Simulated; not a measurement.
Zn(Ge,Si)P2: Zn2GeP4Si

A 32-atom cell of Zn(Ge,Si)P2 started in the chalcopyrite structure, site fractions Ge 0.500, Si 0.500, short-range order 0.00 among the nearest mixed sites of the first mixed sublattice (0 is random, a negative value favours unlike neighbours), space group P2_1 at the end.

All values below come from PBE (plane waves to 420 eV, PAW). Scalar-relativistic, without spin–orbit coupling; PBE gaps are too small against experiment. Its k-point mesh 2×4×2, Fermi–Dirac width 0.01 eV.

volume per atom: 19.91 Å³
P–Zn bonds (within 1.22 times the sum of covalent radii): 2.382 Å on average, from 2.370 to 2.394 (32)
Ge–P bonds (within 1.22 times the sum of covalent radii): 2.353 Å on average, from 2.345 to 2.359 (16)
P–Si bonds (within 1.22 times the sum of covalent radii): 2.277 Å on average, from 2.270 to 2.285 (16)
PBE gap over the mesh and listed points off it: 1.29 eV

```yaml
crystal:
  lattice:
    - [10.92129, 0.00000, -0.00193]
    - [0.00000, 5.45846, 0.00000]
    - [-0.00189, 0.00000, 10.68629]
  atoms:
    - { symbol: Zn, position: [0.99911, 0.99922, 0.00230] }
    - { symbol: Zn, position: [0.50087, 0.00052, 0.99767] }
    - { symbol: Zn, position: [0.25248, 0.50143, 0.49856] }
    - { symbol: Zn, position: [0.74749, 0.49854, 0.50145] }
    - { symbol: Zn, position: [0.00089, 0.49922, 0.24770] }
    - { symbol: Zn, position: [0.49913, 0.50052, 0.25233] }
    - { symbol: Zn, position: [0.25251, 0.99854, 0.74855] }
    - { symbol: Zn, position: [0.74752, 0.00143, 0.75144] }
    - { symbol: Ge, position: [0.00088, 0.00101, 0.49866] }
    - { symbol: Si, position: [0.49916, 0.99890, 0.50130] }
    - { symbol: Ge, position: [0.25184, 0.50101, 0.00112] }
    - { symbol: Si, position: [0.74803, 0.49888, 0.99895] }
    - { symbol: Si, position: [0.25197, 0.99888, 0.25105] }
    - { symbol: Ge, position: [0.74816, 0.00101, 0.24888] }
    - { symbol: Si, position: [0.50084, 0.49890, 0.74870] }
    - { symbol: Ge, position: [0.99912, 0.50101, 0.75134] }
    - { symbol: P, position: [0.12381, 0.25189, 0.62496] }
    - { symbol: P, position: [0.61568, 0.24822, 0.62506] }
    - { symbol: P, position: [0.37188, 0.75797, 0.12867] }
    - { symbol: P, position: [0.86774, 0.74201, 0.12123] }
    - { symbol: P, position: [0.37836, 0.26211, 0.87040] }
    - { symbol: P, position: [0.87152, 0.25916, 0.87966] }
    - { symbol: P, position: [0.62164, 0.76211, 0.37960] }
    - { symbol: P, position: [0.12848, 0.75916, 0.37034] }
    - { symbol: P, position: [0.13226, 0.24201, 0.12877] }
    - { symbol: P, position: [0.62812, 0.25797, 0.12133] }
    - { symbol: P, position: [0.38432, 0.74822, 0.62494] }
    - { symbol: P, position: [0.87619, 0.75189, 0.62504] }
    - { symbol: P, position: [0.87428, 0.24833, 0.37422] }
    - { symbol: P, position: [0.37568, 0.23081, 0.37595] }
    - { symbol: P, position: [0.12572, 0.74833, 0.87578] }
    - { symbol: P, position: [0.62432, 0.73081, 0.87405] }
```
